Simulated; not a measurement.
Consider the following.

```xyz
5
Lattice="3.9308 0.0000 0.0000 -1.9654 3.4042 0.0000 0.0000 0.0000 6.1120" Properties=species:S:1:pos:R:3 pbc="T T T"
La     1.9654     1.1347     4.6069
La     0.0000     2.2694     1.5050
O      1.9654     1.1347     2.1643
O      0.0000     2.2694     3.9476
O      0.0000     0.0000     0.0000
```

Space group of this cell: P-3m1. The cell is taken as given; by r2SCAN its mean pressure is 0.6 GPa.

All values below come from r2SCAN (plane waves, PAW).

The current runs along the normal of the first two printed vectors; no spin-orbit coupling. Scaled by the factor s: both lengths across the current (ions clamped). Meshes 12×12×6 and 12×12 across the current in all rows.

```
s     mean pressure (GPa)  slowest mid-gap decay constant κ (1/Å)
----  -------------------  --------------------------------------
0.98                  7.4                                       ?
1.00                  0.6                                   0.419
1.02                 -4.9                                   0.400
```

Task: Take the slope of the slowest mid-gap decay constant κ against ln s from the two given rows, extrapolate to s = 0.98, and say what the run there gives.

Result: Slope = (0.400 − 0.419) / ln 1.02 = -0.959 1/Å. The line gives 0.419 + (-0.959) × ln 0.98 = 0.438 1/Å. The run gives 0.431 1/Å, 0.007 1/Å under the line, 38 % of the predicted step.
